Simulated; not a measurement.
Functionals compared on N on the 1x1 (001) (indexed on the two-atom tetragonal cell) surface of TiAl (cut with top plane Ti), one in a 2x2 cell, started at the site 'hollow Ti-Ti-Ti-Ti over Al at depth 1.9 Å', in the program (plane waves, PAW). The structure was relaxed with PBE; the other rows are single points on it, each with its references at the same level. Cutoff 420 eV (500 eV for r2SCAN).

Slab: 21 atoms, 7.9 Å thick at the start under the adsorbate (thin: gaps and levels are the slab's own); k 5x5x1, smearing 0.1 eV, dipole-corrected; 8 atoms held, the rest relaxed; held to the start's symmetry, so lower structures may exist; no spin, no spin-orbit, no U, no dispersion correction. At the end it is bonded to Al + 4 Ti. In PBE it is, or lies within 0.03 eV of, the lowest of the starts that converged. These notes are the PBE run's. Adsorption energies are against ½ N2(g). A negative adsorption energy means that the adsorbate is more stable on the surface than in its reference.

| functional | adsorption energy (eV) | work function of the top face (eV) | change of the work function (eV) | rough cost of the single point |
|---|---|---|---|---|
| PBE | -3.38 | 4.30 | -0.09 | – |
| RPBE | -3.03 | 4.17 | -0.09 | around 50 core-seconds (rough) |
| r2SCAN | -3.81 | 4.39 | -0.07 | around 110 core-seconds (rough) |

The program is a quantum-chemistry and plane-wave code.
